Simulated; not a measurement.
Take Ni₃Si in the Cu3Au type structure (space group Pm-3m, No. 221; a = 3.507 Å; not spin-polarised; relaxed with 0.1 eV smearing) as the base. Axes: x, y, z lie along the cube axes.

The values are results of PBE, no spin-orbit coupling, not measurements.

Base values:

```
Item       Result
--------  -------
Pressure  0.0 GPa
```

Perturbation: compressive biaxial strain of 4.96 % in the plane normal to [001], as in epitaxy on a mismatched substrate; the out-of-plane cell vector and the atoms relax.

How does this affect the ratio −ε⊥/ε∥?

The ratio −ε⊥/ε∥ comes out as 0.96.

Estimate the effect on the pressure.

The pressure (mean of the normal stresses, compression positive) goes from zero to 14.6 GPa.

No phonon test of stability was made. Seeded moments were not kept for the base. The final runs are not spin-polarised.
